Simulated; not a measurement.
The work function (top / bottom face where they differ) in a series of structures.

Cell A: a slab of Zr (hcp, P6₃/mmc) cut along (0001), 33 atoms, hexagonal cell of 6.46 Å (36.2 Å²), symmetry P3m1 within 0.02 Å, 19.0 Å thick under 16 Å of vacuum, in-plane vectors held at the crystal's; planes from bottom to top: Zr4 × 8 | O; added, foreign or displaced atoms, above the top plane: O bound to 3 Zr at 2.08 Å; spin state with PBE: run without spin, k-point mesh 7×7×1.
```yaml
crystal:
  lattice:
    - [6.46182, 0.00000, 0.00000]
    - [3.23091, 5.59610, 0.00000]
    - [0.00000, 0.00000, 34.98551]
  atoms:
    - { symbol: Zr, position: [0.83334, 0.33334, 0.23100] }
    - { symbol: Zr, position: [0.33332, 0.33334, 0.23100] }
    - { symbol: Zr, position: [0.83334, 0.83332, 0.23100] }
    - { symbol: Zr, position: [0.33333, 0.83333, 0.23099] }
    - { symbol: Zr, position: [0.00001, 0.99999, 0.30060] }
    - { symbol: Zr, position: [0.49999, 0.99999, 0.30060] }
    - { symbol: Zr, position: [0.00000, 0.50000, 0.30059] }
    - { symbol: Zr, position: [0.49999, 0.50001, 0.30060] }
    - { symbol: Zr, position: [0.83328, 0.33328, 0.37599] }
    - { symbol: Zr, position: [0.33344, 0.33328, 0.37599] }
    - { symbol: Zr, position: [0.83328, 0.83344, 0.37599] }
    - { symbol: Zr, position: [0.33333, 0.83333, 0.37602] }
    - { symbol: Zr, position: [0.99984, 0.00008, 0.45013] }
    - { symbol: Zr, position: [0.50008, 0.00008, 0.45013] }
    - { symbol: Zr, position: [0.00000, 0.50000, 0.45006] }
    - { symbol: Zr, position: [0.50008, 0.49984, 0.45013] }
    - { symbol: Zr, position: [0.83343, 0.33343, 0.52366] }
    - { symbol: Zr, position: [0.33314, 0.33343, 0.52366] }
    - { symbol: Zr, position: [0.83343, 0.83314, 0.52366] }
    - { symbol: Zr, position: [0.33333, 0.83333, 0.52386] }
    - { symbol: Zr, position: [0.00135, 0.99932, 0.59783] }
    - { symbol: Zr, position: [0.49932, 0.99932, 0.59783] }
    - { symbol: Zr, position: [0.00000, 0.50000, 0.59738] }
    - { symbol: Zr, position: [0.49932, 0.50135, 0.59783] }
    - { symbol: Zr, position: [0.83033, 0.33033, 0.67263] }
    - { symbol: Zr, position: [0.33934, 0.33033, 0.67263] }
    - { symbol: Zr, position: [0.83033, 0.83934, 0.67263] }
    - { symbol: Zr, position: [0.33333, 0.83333, 0.67319] }
    - { symbol: Zr, position: [0.99555, 0.00222, 0.74586] }
    - { symbol: Zr, position: [0.50222, 0.00222, 0.74586] }
    - { symbol: Zr, position: [0.00000, 0.50000, 0.73961] }
    - { symbol: Zr, position: [0.50222, 0.49555, 0.74586] }
    - { symbol: O, position: [0.66667, 0.16667, 0.77327] }
```

Cell B: a slab of Zr (hcp, P6₃/mmc) cut along (0001), 33 atoms, hexagonal cell of 6.46 Å (36.2 Å²), symmetry P3m1 within 0.02 Å, 18.0 Å thick under 16 Å of vacuum, in-plane vectors held at the crystal's; planes from bottom to top: Zr4 × 7 | O | Zr4; added, foreign or displaced atoms, within the planes: O bound to 6 Zr at 2.24 Å; spin state with PBE: run without spin, k-point mesh 7×7×1.
```yaml
crystal:
  lattice:
    - [6.46182, 0.00000, 0.00000]
    - [3.23091, 5.59610, 0.00000]
    - [0.00000, 0.00000, 34.08187]
  atoms:
    - { symbol: Zr, position: [0.83312, 0.33312, 0.23706] }
    - { symbol: Zr, position: [0.33377, 0.33312, 0.23706] }
    - { symbol: Zr, position: [0.83312, 0.83377, 0.23706] }
    - { symbol: Zr, position: [0.33333, 0.83333, 0.23719] }
    - { symbol: Zr, position: [0.99998, 0.00001, 0.30860] }
    - { symbol: Zr, position: [0.50001, 0.00001, 0.30860] }
    - { symbol: Zr, position: [0.00000, 0.50000, 0.30836] }
    - { symbol: Zr, position: [0.50001, 0.49998, 0.30860] }
    - { symbol: Zr, position: [0.83314, 0.33314, 0.38584] }
    - { symbol: Zr, position: [0.33372, 0.33314, 0.38584] }
    - { symbol: Zr, position: [0.83314, 0.83372, 0.38584] }
    - { symbol: Zr, position: [0.33333, 0.83333, 0.38613] }
    - { symbol: Zr, position: [0.00036, 0.99982, 0.46221] }
    - { symbol: Zr, position: [0.49982, 0.99982, 0.46221] }
    - { symbol: Zr, position: [0.00000, 0.50000, 0.46157] }
    - { symbol: Zr, position: [0.49982, 0.50036, 0.46221] }
    - { symbol: Zr, position: [0.83343, 0.33343, 0.53722] }
    - { symbol: Zr, position: [0.33313, 0.33343, 0.53722] }
    - { symbol: Zr, position: [0.83343, 0.83313, 0.53722] }
    - { symbol: Zr, position: [0.33333, 0.83333, 0.53814] }
    - { symbol: Zr, position: [0.00189, 0.99906, 0.61436] }
    - { symbol: Zr, position: [0.49906, 0.99906, 0.61436] }
    - { symbol: Zr, position: [0.00000, 0.50000, 0.61218] }
    - { symbol: Zr, position: [0.49906, 0.50189, 0.61436] }
    - { symbol: Zr, position: [0.83191, 0.33191, 0.69014] }
    - { symbol: Zr, position: [0.33618, 0.33191, 0.69014] }
    - { symbol: Zr, position: [0.83191, 0.83618, 0.69014] }
    - { symbol: Zr, position: [0.33333, 0.83333, 0.69269] }
    - { symbol: Zr, position: [0.99684, 0.00158, 0.76518] }
    - { symbol: Zr, position: [0.50158, 0.00158, 0.76518] }
    - { symbol: Zr, position: [0.00000, 0.50000, 0.76183] }
    - { symbol: Zr, position: [0.50158, 0.49684, 0.76518] }
    - { symbol: O, position: [0.66667, 0.16667, 0.72744] }
```

Cell C: a slab of Zr (hcp, P6₃/mmc) cut along (0001), 33 atoms, hexagonal cell of 6.46 Å (36.2 Å²), symmetry P3m1 within 0.02 Å, 18.0 Å thick under 16 Å of vacuum, in-plane vectors held at the crystal's; planes from bottom to top: Zr4 × 6 | O | Zr4 × 2; added, foreign or displaced atoms, within the planes: O bound to 6 Zr at 2.28–2.29 Å; spin state with PBE: run without spin, k-point mesh 7×7×1.
```
Zr32O
1.0
    6.46182     0.00000     0.00000
    3.23091     5.59610     0.00000
    0.00000     0.00000    34.08187
Zr O
32 1
Direct
  0.83338   0.33338   0.23699
  0.33325   0.33338   0.23699
  0.83338   0.83325   0.23699
  0.33333   0.83333   0.23700
  0.99988   0.00006   0.30843
  0.50006   0.00006   0.30843
  0.00000   0.50000   0.30844
  0.50006   0.49988   0.30843
  0.83328   0.33328   0.38579
  0.33344   0.33328   0.38579
  0.83328   0.83344   0.38579
  0.33333   0.83333   0.38582
  0.99980   0.00010   0.46188
  0.50010   0.00010   0.46188
  0.00000   0.50000   0.46184
  0.50010   0.49980   0.46188
  0.83373   0.33373   0.53755
  0.33255   0.33373   0.53755
  0.83373   0.83255   0.53755
  0.33333   0.83333   0.53758
  0.99924   0.00038   0.61381
  0.50038   0.00038   0.61381
  0.00000   0.50000   0.61261
  0.50038   0.49924   0.61381
  0.83299   0.33299   0.69160
  0.33402   0.33299   0.69160
  0.83299   0.83402   0.69160
  0.33333   0.83333   0.69222
  0.00013   0.99993   0.76335
  0.49993   0.99993   0.76335
  0.00000   0.50000   0.76546
  0.49993   0.50013   0.76335
  0.66667   0.16667   0.65242
```

Cell D: a slab of Zr (hcp, P6₃/mmc) cut along (0001), 33 atoms, hexagonal cell of 6.46 Å (36.2 Å²), symmetry P3m1 within 0.02 Å, 18.0 Å thick under 16 Å of vacuum, in-plane vectors held at the crystal's; planes from bottom to top: Zr4 × 5 | O | Zr4 × 3; added, foreign or displaced atoms, within the planes: O bound to 6 Zr at 2.28 Å; spin state with PBE: run without spin, k-point mesh 7×7×1.
```xyz
33
Lattice="6.4618 0.0000 0.0000 3.2309 5.5961 0.0000 0.0000 0.0000 34.0819" Properties=species:S:1:pos:R:3 pbc="T T T"
Zr     6.4600     1.8643     8.0693
Zr     3.2328     1.8643     8.0693
Zr     8.0773     4.6656     8.0693
Zr     4.8464     4.6634     8.0693
Zr     0.0007    -0.0004    10.5046
Zr     3.2303    -0.0004    10.5046
Zr     1.6155     2.7981    10.5019
Zr     4.8464     2.7988    10.5046
Zr     6.4607     1.8647    13.1385
Zr     3.2320     1.8647    13.1385
Zr     8.0773     4.6647    13.1385
Zr     4.8464     4.6634    13.1419
Zr     0.0000     0.0000    15.7469
Zr     3.2309     0.0000    15.7469
Zr     1.6155     2.7981    15.7383
Zr     4.8464     2.7980    15.7469
Zr     6.4587     1.8635    18.3151
Zr     3.2341     1.8635    18.3151
Zr     8.0773     4.6671    18.3151
Zr     4.8464     4.6634    18.2963
Zr     0.0002    -0.0001    20.9468
Zr     3.2307    -0.0001    20.9468
Zr     1.6155     2.7981    20.9735
Zr     4.8464     2.7983    20.9468
Zr     6.4739     1.8723    23.5778
Zr     3.2189     1.8723    23.5778
Zr     8.0773     4.6495    23.5778
Zr     4.8464     4.6634    23.5906
Zr    -0.0184     0.0106    26.0204
Zr     3.2493     0.0106    26.0204
Zr     1.6155     2.7981    26.0308
Zr     4.8464     2.7768    26.0204
O      4.8464     0.9327    19.6323
```

All numbers come from an electronic-structure code, plane waves with PAW, its PAW set soft_1, cutoff 420 eV, 500 eV for r2SCAN. The structures are at rest with PBE, within the held lattices; other levels are single points on them. Neutral cells; Fermi-Dirac smearing of at most 0.10 eV in the solids, energies taken to zero width. The lattices are those relaxed with PBE, so at other levels the solids can be strained, which adds to the spread. Larger cells are relaxed from a start prepared with the learned potential CHGNet, on a coarser mesh till forces fall under 0.03 eV/Å, which some starts already meet. No structure search was made; lower ones may exist. No correction for cell size. Spin-orbit coupling is left out. A dispersion term ran beside these levels; it doesn't touch the electrons. Vacuum level less Fermi level; the slabs are metallic.

Question: Predict the work function (top / bottom face where they differ) (eV) of each cell with PBE.

Answer: 
```tsv
system	PBE
A	3.99 / 4.17
B	4.26 / 4.17
C	4.16
D	4.19
```

With PBE the top face's value is lowest for A and highest for B.

Question: And at the other levels?

Answer: 
```json
[
 {"system": "A", "r2SCAN": "4.04 / 4.26"},
 {"system": "B", "r2SCAN": "4.35 / 4.26"},
 {"system": "C", "r2SCAN": "4.25"},
 {"system": "D", "r2SCAN": "4.28"}
]
```

With r2SCAN the top face's value is lowest for A and highest for B.
